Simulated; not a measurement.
# PBE against r2SCAN: CaO, 3 layers

Consider CaO in the rock salt structure (space group Fm-3m, No. 225; a = 4.8307 Å). Axes: x, y, z lie along the cube axes.

(Cell as relaxed with PBE.)

Levels (PAW): PBE (420 eV, no SOC); r2SCAN (500 eV, no spin-orbit coupling).

Each level relaxes its own structure.

```tsv
base	PBE	r2SCAN
volume per atom	14.09 Å³	13.78 Å³
lattice parameter a	4.831 Å	4.795 Å
band gap	3.66 eV	4.20 eV
```

It is then changed as follows: a free-standing slab of 3 layers (6 atoms, 2 a layer) is cut normal to the z axis, with 15 Å of vacuum and the in-plane cell held at bulk.

```csv
quantity,PBE,r2SCAN
band gap,2.82 eV,3.34 eV
excess energy per area of both faces (slab less bulk energy over the cell's area: twice a surface energy),1.30 J/m²,1.59 J/m²
"valence-band top at Γ (three highest levels, from the VBM)","0.00, 0.00, -0.12 eV","0.00, 0.00, -0.12 eV"
gap character,direct at Γ,direct at Γ
shift of the gap caused by the change,-0.84 eV,-0.86 eV
```

PBE's band gap lies 0.52 eV below r2SCAN's; PBE's excess energy per area of both faces lies 0.29 J/m² below r2SCAN's; the two agree on the valence-band top at Γ and gap character. Neither level is exact; r2SCAN is the comparison here, not a measurement.

Slab and bulk use different k-meshes, which limits the precision of the excess energy. Whether these cells are dynamically stable was not tested. k-point labels follow each cell's own Brillouin zone.
